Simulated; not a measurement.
# RbBr: strain along the normal

RbBr (rock salt, Fm-3m, 43.201 Å³/atom at rest) under an equal strain ε in the (111) plane with the normal axis free, as in a coherent film. PBE in a plane-wave DFT program (PAW, default set), 420 eV, 8×8×8 Γ-centred mesh, Fermi-Dirac smearing 0.05 eV; ions are relaxed within the symmetry of each cell.

Here s stands for strain and y for normal strain.

| strain (%) | normal strain (%) |
|---|---|
| -2.50 | ? |
| -1.25 | 1.29 |
| -0.83 | 0.86 |
| -0.42 | 0.44 |
| 0.00 | 0.00 |
| 0.42 | -0.43 |
| 0.83 | -0.87 |
| 1.25 | -1.31 |

The 7 complete rows are fitted with a straight line, y against s. Means: s 0, y -0.003. About the means, the sum of products is -5.0513 and the sum of squares of s is 4.8556; the slope is their ratio. Least squares gives y = -0.003 - 1.0403·s. Residuals (row less fit): -0.007, 0.000, 0.006, 0.003, 0.010, -0.004, -0.007; standard error 0.007 (degrees of freedom: 5). The slope, -1.04 ± 0.00, is the elastic response of the normal axis.

Task: Estimate the missing y (s = -2.50); what did the run itself give?

Result: y = -0.003 - 1.0403 × (-2.50) = 2.598%. The calculation gives 2.55%, 0.048% below the prediction (1.2 % of the range of y once this row is filled in). The row lies outside the fitted rows, so this is an extrapolation. From the scatter of the fitted rows alone, a prediction at this place has a standard error of 0.011%, so the miss is 4.4 times that.

One order more, fitted to all 13 runs of the series, follows each within 0.01, so the miss is the next term of a smooth law. Rows are the converged runs of the series near zero and its far end; series whose fitted rows scatter by over a few per cent of the range, as at a crossing or softening among them, aren't shown in this form. Most that stay on the fit to the last digits aren't either.
